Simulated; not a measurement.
## BaHfO3: transverse stress against strain

BaHfO3 (cubic perovskite, Pm-3m, 14.884 Å³/atom at rest, cube axes along x, y and z) under a strain ε along a cube axis (axis z), the other axes held. PBE in a plane-wave DFT program (PAW, default set), 420 eV, 8×8×8 Γ-centred mesh, Fermi-Dirac smearing 0.05 eV; ions are relaxed within the symmetry of each cell. Stress is positive for a compressed cell.

Here s stands for strain and y for stress xx.

| strain (%) | stress xx (GPa) |
|---|---|
| -1.20 | 0.97 |
| -0.60 | 0.47 |
| 0.00 | -0.01 |
| 0.60 | -0.47 |
| 1.20 | -0.93 |
| 3.00 | ? |

Fit y of the 5 rows that show it with a straight line. Means: s 0, y 0.006. About the means, the sum of products is -2.8440 and the sum of squares of s is 3.6000; the slope is their ratio. Least squares gives y = 0.006 - 0.7900·s. Residuals (row less fit): 0.016, -0.010, -0.016, -0.002, 0.012; standard error 0.016 (degrees of freedom: 3). The slope gives the elastic constant C12 = 79 ± 0.8 GPa.

Q: What does the fit predict for y at s = 3.00, and how far is the calculated value from it?

A: y = 0.006 - 0.7900 × 3.0 = -2.364 GPa. The calculation gives -2.21 GPa, 0.154 GPa above the prediction (4.8 % of the range of y in the table). The row lies outside the fitted rows, so this is an extrapolation. From the scatter of the fitted rows alone, a prediction at this place has a standard error of 0.031 GPa, so the miss is 5.0 times that.

One order more, fitted to all 11 runs of the series, follows each within 0.01, so the miss is the next term of a smooth law. The primitive cell can neither tilt nor turn polar against its symmetry, as such crystals can under strain. Rows are the converged runs of the series near zero and its far end; series whose fitted rows scatter by over a few per cent of the range, as at a crossing or softening among them, aren't shown in this form. Most that stay on the fit to the last digits aren't either.
